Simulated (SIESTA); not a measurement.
# A worked fit of the energy of slabs against their depth, with one run withheld: a (111) slab of ZrO2 (cut from a parent of space group no. 225; 9 atoms in the cell)

```xyz
9
Lattice="3.6172 0.0000 0.0000 1.8086 3.1326 0.0000 0.0000 0.0000 21.3835" Properties=species:S:1:pos:R:3 pbc="T T T"
O      1.8086     1.0442     7.0000
O      0.0000     0.0000     8.4767
O      3.6172     2.0884     9.9534
O      1.8086     1.0442    11.4301
O      0.0000     0.0000    12.9068
O      3.6172     2.0884    14.3835
Zr     3.6172     2.0884     7.7383
Zr     0.0000     0.0000    10.6917
Zr     1.8086     1.0442    13.6451
```
(The smallest cell of the table.)

Method: SIESTA with GGA PBE, numerical atomic orbitals TZP, PseudoDojo PBE standard norm-conserving potentials (rewritten from UPF to PSML).

Base settings: XC.functional = GGA; XC.authors = PBE; potentials = PseudoDojo PBE standard; PAO.BasisSize = TZP; PAO.EnergyShift = 0.01 Ry; MeshCutoff = 300 Ry; kgrid.MonkhorstPack = 4 4 1; OccupationFunction = FD; ElectronicTemperature = 0.01 eV; MaxSCFIterations = 150.

The starting cell has typed, rounded lattice constants, without a prior relaxation at this level. The slab is cut from that crystal, and its faces are unrelaxed. Its lattice was rescaled by up to half a per cent. Spin polarisation is off, though cut faces can carry moments; a gap of a slab can lie between surface states. Values carry the incompleteness of an atom-centred basis.

Deep slabs follow E = 2Aγ + N·e, so a straight line through E against N gives the surface energy without a separate bulk run; a round N·e is taken off to keep the numbers short. The area A is 11.331 Å².

```
atoms N  E − N·(-760.582 eV) (eV)
-------  ------------------------
9                          0.9341
12                         0.7017
15                         0.4672
18                              ?
21                         0.0013
```

Problem. Fit the line to the 4 rows given and predict the withheld one.

Solution. Means: x̄ = 14.250, ȳ = 0.52608. Σ(x − x̄)(y − ȳ) = -6.124 and Σ(x − x̄)² = 78.75, so b = -0.07776 and a = ȳ − b·x̄ = 1.6342; γ = a/2A = 1.155 J/m² (unrelaxed) and e = -760.6598 eV per atom. The largest residual of the fitted rows is 0.00062. At x = 18 the line gives 0.2345 eV. The run gave 0.2343 eV, a miss of 0.0002 eV. The table is a window of a longer ladder. The rows were chosen because the form fits them, the withheld one included, so this shows the method and is no test of the form.

Left out of this page: 1 run of the series outside the window shown, repeating another row's setting, or not comparable.
